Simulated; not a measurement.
Input and output of a self-consistent single point for a (001) slab of Tl (cut from a parent of space group no. 194; 12 atoms in the cell) (unnamed code).

Level of theory: PBE, PAW files (plane waves; the unnamed code).

The change in words: 3 x 1 x 1 supercell, mesh divided and rounded up; kpoints.mp_grid.grid: 7 7 1 → 3 7 1. Reference geometry:
```yaml
crystal:
  lattice:
    - [3.50864, 0.00000, 0.00000]
    - [-1.75432, 3.03857, 0.00000]
    - [0.00000, 0.00000, 22.44920]
  atoms:
    - { symbol: Tl, position: [0.99018, 0.00322, 0.68762] }
    - { symbol: Tl, position: [0.00881, 0.00605, 0.43778] }
    - { symbol: Tl, position: [0.33682, 0.66455, 0.31168] }
    - { symbol: Tl, position: [0.66419, 0.32617, 0.56292] }
```

Reference input (self-consistent single point, DFT, PBE, plane waves, PAW files): kpoints.mp_grid.grid = 7 7 1; hamiltonian.xc = pbe; hamiltonian.pseudopotentials = {kind: paw} (the program's default PAW files); scf.occupations.method = cold; scf.occupations.width = 0.2 eV. This run's input differs from it in these lines:

Unnamed-code input:
```diff
@@ -3,3 +3,3 @@
   lattice:
-    - [3.50864000, 0.00000000, 0.00000000]
+    - [10.52592000, 0.00000000, 0.00000000]
     - [-1.75432000, 3.03857100, 0.00000000]
@@ -7,8 +7,16 @@
   atoms:
-    - { symbol: Tl, position: [-0.00982000, 0.00322300, 0.68762000] }
-    - { symbol: Tl, position: [0.00880900, 0.00605300, 0.43777900] }
-    - { symbol: Tl, position: [0.33681700, 0.66455300, 0.31167900] }
-    - { symbol: Tl, position: [0.66419400, 0.32617100, 0.56292200] }
+    - { symbol: Tl, position: [-0.00327300, 0.00322300, 0.68762000] }
+    - { symbol: Tl, position: [0.33006000, 0.00322300, 0.68762000] }
+    - { symbol: Tl, position: [0.66339300, 0.00322300, 0.68762000] }
+    - { symbol: Tl, position: [0.00293600, 0.00605300, 0.43777900] }
+    - { symbol: Tl, position: [0.33627000, 0.00605300, 0.43777900] }
+    - { symbol: Tl, position: [0.66960300, 0.00605300, 0.43777900] }
+    - { symbol: Tl, position: [0.11227200, 0.66455300, 0.31167900] }
+    - { symbol: Tl, position: [0.44560600, 0.66455300, 0.31167900] }
+    - { symbol: Tl, position: [0.77893900, 0.66455300, 0.31167900] }
+    - { symbol: Tl, position: [0.22139800, 0.32617100, 0.56292200] }
+    - { symbol: Tl, position: [0.55473100, 0.32617100, 0.56292200] }
+    - { symbol: Tl, position: [0.88806500, 0.32617100, 0.56292200] }
 kpoints:
-  mp_grid: { grid: [7, 7, 1] }
+  mp_grid: { grid: [3, 7, 1] }
 hamiltonian:
```

Output, abridged:

```
SCF iter   1: F=—  HF=-137355.255747 eV  |F-HF|=—  |Δ(HF+E_count)|=         —  Δρ=8.84e-3  dr2=4.09e0  ethr=2.59e-3  ⟨swp⟩=1.0  Hψ=5376  notcnv=0
all-band conjugate gradients solve this SCF's bands
preconditioner: auto → LDOS
SCF iter   2: F=—  HF=-137354.720585 eV  |F-HF|=—  |Δ(HF+E_count)|=   5.35e-1  S|Δr|=    0.00e0  Δρ=7.27e-3  dr2=3.44e-1  ethr=2.59e-3  ⟨swp⟩=2.2  Hψ=2725  notcnv=0  defer=22
   [... lines left out ...]
SCF iter   6: F=—  HF=-137354.634342 eV  |F-HF|=—  |Δ(HF+E_count)|=   1.13e-4  S|Δr|=    0.00e0  Δρ=3.33e-5  dr2=1.42e-5  ethr=6.24e-7  ⟨swp⟩=2.4  Hψ=1794  notcnv=0  defer=40
SCF iter   7: F=—  HF=-137354.634441 eV  |F-HF|=—  |Δ(HF+E_count)|=   9.89e-5  S|Δr|=    0.00e0  Δρ=6.30e-6  dr2=3.74e-7  ethr=9.07e-9  ⟨swp⟩=2.0  Hψ=1899  notcnv=0  defer=60
SCF iter   8: F=-137354.634441 eV  HF=-137354.634441 eV  |F-HF|=1.31e-8  |Δ(HF+E_count)|=   8.88e-8  S|Δr|=    0.00e0  Δρ=2.10e-6  dr2=4.03e-8  ethr=6.41e-11  ⟨swp⟩=13.1  Hψ=5082  notcnv=0
SCF 1 converged in 8 iterations: F = -137354.634441 eV  dr2 = 4.03e-8
Stability not checked (fill_not_monotonic)
Free energy (F): -137354.634441 eV
Internal energy: -137354.649077 eV  (E = F + TS)
E sigma→0 (E₀):  -137354.639320 eV
Entropy (-TS):   0.014637 eV (1.220 meV/atom)
Fermi energy:    3.302139 eV
--- Forces (eV/Å), atoms counted from 1 ---
  atom   1  Tl     0.02052693    -0.00620492     0.02507017
  atom   2  Tl     0.02052693    -0.00620492     0.02507017
  atom   3  Tl     0.02052693    -0.00620492     0.02507017
  atom   4  Tl    -0.00262134    -0.01175606     0.08972664
   [... lines left out ...]
  atom  12  Tl    -0.02655420     0.00807192    -0.06734421
--- Stress (GPa, compression-positive) ---
       -0.201194       0.009427       0.010775
        0.009427       0.275538      -0.026855
        0.010775      -0.026855       0.057262
  P = ⅓ Tr σ = 0.0439 GPa (0.439 kbar)
  The stress holds the Pulay correction. Without it, at fixed plane waves, as pw.x and ABINIT print it: P = 0.0363 GPa
```

The run converged in 8 iterations. Against the reference run the free energy rises by 1.5 meV/atom and the largest force goes from 0.163 to 0.091 eV/Å. The supercell only repeats the same slab, so with equivalent k-points both would stay the same. The changes come from the rounded-up mesh, which samples the first direction more densely than the reference does: the forces aren't converged with the k-mesh.

The starting cell comes from a database of computed structures (which also holds hypothetical and non-ambient phases and stackings), without a prior relaxation at this level. The slab is cut from that crystal, and its faces are unrelaxed. Its four layers stack as in double hexagonal close packing, not in the simple hcp order of thallium at ambient conditions. Its atoms were displaced at random. Spin-orbit coupling is off.

Cost on one core of a shared machine: roughly 60 s.
